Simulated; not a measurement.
**BN, point defects**

Consider a 16-atom supercell of BN in the wurtzite structure (space group P6_3mc, No. 186; a = 2.544 Å, c = 4.208 Å) at its relaxed geometry.

One neutral defect a cell, atoms relaxed at fixed cell.

The values are results of r2SCAN, PAW, 500 eV (no spin-orbit coupling), not measurements.

```csv
case,largest displacement of a host atom from its site in the perfect cell,pressure
perfect supercell,–,0.0 GPa
"H interstitial (started 1.63 Å from the nearest host atom), symmetric start",0.03 Å,10.7 GPa
"Bi on a N site, symmetric start",0.57 Å,94.6 GPa
N vacancy,0.11 Å,-0.7 GPa
```

The magnetic state is the one reached from the starting moments; the real material's order can differ, and small cells can't hold many antiferromagnetic ones. In so small a cell the defect repeats every few ångströms: this is an ordered compound, not a dilute defect. The mesh was chosen for an insulator and is coarse for the gapless case. Defects with a symmetric start kept the site's symmetry and may sit on a saddle; the others started slightly shaken. Starting moments died away, wholly or in part, for Bi on a N site; another magnetic solution may exist.
